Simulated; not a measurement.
Cost and result by functional for the adsorption energy of Br on the 1x1 (100) surface of rock-salt TiC (cut with top plane C + Ti), one in a 2x2 cell, started at the site 'top C', in the program (plane waves, PAW). Single points on the PBE structure, on one kind of machine; costs are rough ratios of the slab run's core time (references not counted) to the cheapest single point. r2SCAN's cost holds its higher cutoff (500 against 420 eV). Differences are taken against r2SCAN for comparison alone: no measured value is at hand, so the table doesn't rank accuracy.

Host crystal: rock-salt TiC, a metal or without a clear band gap (PBE).

Model: 33-atom slab, 6.6 Å thick at the start under the adsorbate (thin: gaps and levels are the slab's own), 5x5x1 mesh, Fermi-Dirac 0.1 eV, dipole correction, 16 atoms held, the rest relaxed; symmetry of the start imposed; no spin, no spin-orbit, no U, no dispersion correction. At the end it is bonded to C + 4 Ti. In PBE this state lies 0.08 eV over the lowest of the starts that converged ('hollow C-C-Ti-Ti'). These notes are the PBE run's. Adsorption energies are against ½ Br2(g). A negative adsorption energy means that the adsorbate is more stable on the surface than in its reference.

```
functional                     relative cost  adsorption energy (eV)  less r2SCAN (eV)
-----------------------------  -------------  ----------------------  ----------------
RPBE                                       1                   -0.26              0.39
r2SCAN                                     2                   -0.66              0.00
PBE (the relaxed run's value)              –                   -0.49              0.17
```

The values span 0.39 eV, while the single points' costs differ by a factor of roughly 2. Differences are of unrounded values.

The program is a quantum-chemistry and plane-wave code.
